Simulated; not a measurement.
Worked example: self-consistent single point of Tc₃Ge (Fm-3m, 4 atoms in the cell) in the unnamed code.

Computed with PBEsol, harder PAW files (source: dft) made with PBE (plane waves; the unnamed code).

The change in words: lattice scaled by 0.97; basis.ecutwfc: 820 eV → 490 eV. Reference geometry:
```yaml
crystal:
  lattice:
    - [0.00000, 3.30394, 3.30394]
    - [3.30394, 0.00000, 3.30394]
    - [3.30394, 3.30394, 0.00000]
  atoms:
    - { symbol: Ge, position: [0.00000, 0.00000, 0.00000] }
    - { symbol: Tc, position: [0.50000, 0.50000, 0.50000] }
    - { symbol: Tc, position: [0.25000, 0.25000, 0.25000] }
    - { symbol: Tc, position: [0.75000, 0.75000, 0.75000] }
```

Reference input (self-consistent single point, DFT, PBEsol, plane waves, harder PAW files (source: dft) made with PBE): basis.ecutwfc = 820 eV; kpoints.mp_grid.grid = 7 7 7; hamiltonian.xc = pbesol; hamiltonian.pseudopotentials = {kind: paw, source: dft}; scf.occupations.method = methfessel_paxton; scf.occupations.width = 0.272 eV. This run's input differs from it in these lines:

Unnamed-code input:
```diff
@@ -3,5 +3,5 @@
   lattice:
-    - [0.000000, 3.303937, 3.303937]
-    - [3.303937, 0.000000, 3.303937]
-    - [3.303937, 3.303937, 0.000000]
+    - [0.000000, 3.204819, 3.204819]
+    - [3.204819, 0.000000, 3.204819]
+    - [3.204819, 3.204819, 0.000000]
   atoms:
@@ -12,3 +12,3 @@
 basis:
-  ecutwfc: 820.0
+  ecutwfc: 490.0
 kpoints:
```

Output (repeated stretches shortened):

```
SCF iter   1: F=—  HF=-20268.269614 eV  |F-HF|=—  |Δ(HF+E_count)|=         —  Δρ=5.73e-2  dr2=2.55e0  ethr=3.10e-3  ⟨swp⟩=5.2  Hψ=2364  notcnv=0
all-band conjugate gradients solve this SCF's bands
preconditioner: auto → Kerker (q_TF=auto, 2.679 Å⁻¹)
SCF iter   2: F=—  HF=-20267.534912 eV  |F-HF|=—  |Δ(HF+E_count)|=   7.35e-1  S|Δr|=    0.00e0  Δρ=3.06e-2  dr2=7.95e-1  ethr=3.10e-3  ⟨swp⟩=2.5  Hψ=1376  notcnv=0
   [... lines left out ...]
SCF iter   6: F=—  HF=-20267.253457 eV  |F-HF|=—  |Δ(HF+E_count)|=   2.22e-5  S|Δr|=    0.00e0  Δρ=1.21e-4  dr2=1.08e-5  ethr=1.97e-7  ⟨swp⟩=2.7  Hψ=1225  notcnv=0
SCF iter   7: F=—  HF=-20267.253454 eV  |F-HF|=—  |Δ(HF+E_count)|=   3.26e-6  S|Δr|=    0.00e0  Δρ=2.97e-5  dr2=8.19e-7  ethr=1.82e-8  ⟨swp⟩=2.2  Hψ=1175  notcnv=0
SCF iter   8: F=-20267.253453 eV  HF=-20267.253453 eV  |F-HF|=4.40e-9  |Δ(HF+E_count)|=   1.43e-7  S|Δr|=    0.00e0  Δρ=3.50e-6  dr2=6.61e-9  ethr=1.69e-10  ⟨swp⟩=8.8  Hψ=3624  notcnv=0
SCF 1 converged in 8 iterations: F = -20267.253453 eV  dr2 = 6.61e-9
Stability not checked (fill_not_monotonic)
Free energy (F): -20267.253453 eV
Internal energy: -20267.238947 eV  (E = F + TS)
E sigma→0 (E₀):  -20267.249827 eV
Entropy (-TS):   -0.014506 eV (-3.627 meV/atom)
Fermi energy:    18.004536 eV
--- Forces (eV/Å), atoms counted from 1 ---
  atom   1  Ge    -0.00000000     0.00000000    -0.00000000
   [... zero for the other atoms too ...]
--- Stress (GPa, compression-positive) ---
      -31.006991      -0.000000      -0.000000
        0.000000     -31.006991       0.000000
        0.000000      -0.000000     -31.006991
  P = ⅓ Tr σ = -31.0070 GPa (-310.070 kbar)
  The stress holds the Pulay correction. Without it, at fixed plane waves, as pw.x and ABINIT print it: P = -61.8250 GPa
```

The run converged in 8 iterations. Against the reference run the free energy rises by 136 meV/atom and the pressure goes from -38.94 to -31.01 GPa. The rise in energy is an artefact of the lower cutoff: the reference cell is under negative pressure, so this compression at a fixed, converged cutoff would lower the energy. The pressure change also mixes the compression with the basis error.

The starting cell was generated: these elements placed on a structure prototype, without a prior relaxation; it need not be a known phase or ordering of this composition. For this run, on top of that: lattice scaled by 0.97. Spin polarisation is off. The unnamed code's pressure includes its estimate of the finite-basis (Pulay) stress. Without the estimate this run gives -61.83 GPa. The cutoff lies below the one recommended for these files.
